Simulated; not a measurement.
Base system: BAs in the zinc blende structure (space group F-43m, No. 216; a = 4.768 Å). Axes: x, y, z lie along the cube axes.

One thing is altered: the cell is stretched by 2.08 % along y with no lateral relaxation, atoms relaxed at fixed cell.

Levels (PAW): PBEsol (420 eV, no spin-orbit coupling); r2SCAN (500 eV, scalar-relativistic without spin-orbit coupling).

The geometry is relaxed with PBEsol.

| Property | Result |
|---|---|
| PBEsol electron mass | 1.1 mₑ along k, 0.21 mₑ across (off the special points) |
| PBEsol band gap | 0.95 eV |
| PBEsol width of the top valence band | 5.23 eV |

Q: What does r2SCAN give at this geometry for the electron mass, band gap and width of the top valence band?

A: The electron mass becomes 1.0 mₑ along k, 0.21 mₑ across (off the special points) (PBEsol: 1.1 mₑ along k, 0.21 mₑ across (off the special points)); the band gap rises by 0.28 eV (0.95 eV → 1.23 eV); the width of the top valence band grows by 0.20 eV to 5.43 eV.

Single points use the geometry relaxed with PBEsol. The cells carry an imposed strain or load. Effective masses come from finite differences of ±0.01 Å⁻¹. Along k means along the line from Γ to the band edge. No phonon test of stability was made. Labels are those of the standard path for the cell's own space group.
